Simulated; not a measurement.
# By hand: energy of the reaction between neutral defects in SiC (4H, P6₃mc)

Subject: the energy of the reaction between neutral defects in SiC (4H, P6₃mc). Reaction: 128 SiC (4H) → cell A + cell B. The sign is products less reactants.

A: a supercell of 128 sites of SiC (4H, P6₃mc) with C on a Si site (4 C at 1.68–1.70 Å); spin state with PBE: run without spin.

B: a supercell of 128 sites of SiC (4H, P6₃mc) with Si on a C site (4 Si at 2.16 Å); spin state with PBE: run without spin.

Method: PAW, neutral cells at 0 K with nuclei at rest, on structures from PBE. The program runs with its default PAW set. Other levels take these structures. The lattices are those relaxed with PBE, so at other levels the solids can be strained, which adds to the spread. Larger cells are relaxed from a start prepared with the learned potential CHGNet till forces fall under 0.03 eV/Å, which some starts already meet. A dispersion term (D3(BJ), or D4 for r2SCAN) was computed beside these levels and is taken off wherever the name lacks it. The PAW files were made for PBE and serve at the other functionals too. Space groups of crystals are read within 0.01 Å. Cell A has symmetry P3m1 within 0.02 Å and got no random move, so less symmetric positions, which may lie lower, weren't tried. Cell B has symmetry P3m1 within 0.02 Å and got no random move, so less symmetric positions, which may lie lower, weren't tried.

Total energies of the cells in eV, at zero smearing width. They compare only within one column; the weights balance every element.

```tsv
cell	atoms	weight	PBE	PBEsol
A: SiC:C_Si	128	+1	-56389.81240	-55218.56486
B: SiC:Si_C	128	+1	-57159.25839	-55968.26352
SiC (4H)	128	−2	-56778.29999	-55597.10630
```

PBE: (-56389.81240) + (-57159.25839) − 2 × (-56778.29999) = 7.529 eV.

PBEsol: (-55218.56486) + (-55968.26352) − 2 × (-55597.10630) = 7.384 eV.

What follows from the PBE value: Per mole of the reaction as written, 7.529 eV × 96.485 = 726.4 kJ.
